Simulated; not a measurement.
We consider Na₂CN₂ (C2/m, No. 12, 5 atoms in the cell; start mp-541989), described by PBEsol (PAW).

Run with plane-wave cutoff 500 eV, 12×12×8 k mesh (along the axes of the cell as run), Fermi–Dirac smearing 0.05 eV, scalar-relativistic PAW data made under PBE.

Cell (relaxed at this level):

```
Na2CN2
1.0
    2.50687    -2.47357     0.01655
    2.50687     2.47357     0.01655
   -1.83800     0.00000     5.16254
Na C N
2 1 2
Direct
  0.32311   0.32311   0.69127
  0.67689   0.67689   0.30873
  0.00000   0.00000   0.00000
  0.16137   0.16137   0.22685
  0.83863   0.83863   0.77315
```

Task: What does this level give for the band gap?

Result: 
- band gap = 3.12 eV (on the SCF k mesh)

Note: the relaxation could not lower the start's symmetry, so the cell can be a saddle point above a distorted one.

Computed values are for the static lattice.

A start named mp-… is a Materials Project structure, which need not be a measured phase.

The program is a quantum-chemistry and plane-wave code.
